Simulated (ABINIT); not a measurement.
## A short convergence ladder for Mg2Si (Fm-3m, 3 atoms in the cell)

```
CELL_PARAMETERS angstrom
      0.00000     3.16547     3.16547
      3.16547     0.00000     3.16547
      3.16547     3.16547     0.00000
ATOMIC_POSITIONS crystal
  Mg 0.25000 0.25000 0.25000
  Mg 0.75000 0.75000 0.75000
  Si 0.00000 0.00000 0.00000
```

Base method: LDA (PW92), norm-conserving pseudopotentials (PseudoDojo nc-sr-04 LDA standard) (plane waves; ABINIT).

Base settings: pseudos = [Mg.upf, Si.upf]; ecut = 42 Ha; occopt = 3; tsmear = 0.00036749 Ha; ngkpt = 3 3 3; nshiftk = 1; shiftk = 0 0 0; potentials = PseudoDojo nc-sr-04 LDA standard; nband = 17; kptopt = 1.

Core times come from one kind of shared machine, to one figure; runs under 30 s give none.

**Zone-centre phonons against the cutoff**

In this ladder: occopt = 1; tsmear = default; nband = 12; tolvrs = default; prtwf = default; prtden = default; istwfk = *1; tolvrs1 = 1e-16; ndtset = 3.

The mesh stays at the base's, so the ladder's end is converged at best in this setting alone. This 3 × 3 × 3 mesh is far too coarse for Born charges and ε∞: both come out much too large at every cutoff, so read only their change along the ladder, not their values as properties of Mg2Si.

Frequencies are those of the unrelaxed cell, without the LO-TO term of polar crystals.

Only quantities that move along the ladder and can be compared are tabulated.

| ecut | highest zone-centre frequency (cm⁻¹) | lowest optical frequency (cm⁻¹) | largest Born charge (mean of the diagonal) (e) | mean ε∞ | core time / last (rough) |
|---|---|---|---|---|---|
| 21 Ha | 304.4 | 259.1 | 9.562 | 62.369 | 0.3 |
| 29 Ha | 258.3 | 256.3 | 8.592 | 50.814 | 0.5 |
| 42 Ha | 257.9 | 251.9 | 8.479 | 49.503 | 0.7 |
| 63 Ha | 257.9 | 252.1 | 8.478 | 49.500 | 1 |

Coarsest ecut that holds the largest Born charge (mean of the diagonal) within 0.01 e of the last step, with all finer ones: 42 Ha; the step before is off by 0.11 e.

Coarsest ecut that holds the lowest optical frequency within 2 cm⁻¹ of the last step, with all finer ones: 42 Ha; the step before is off by 4.3 cm⁻¹.

Coarsest ecut that holds the mean ε∞ within 0.5 of the last step, with all finer ones: 42 Ha; the step before is off by 1.3.

On the base run: the starting cell has typed, rounded lattice constants, without a prior relaxation at this level. Its lattice was rescaled by up to half a per cent.
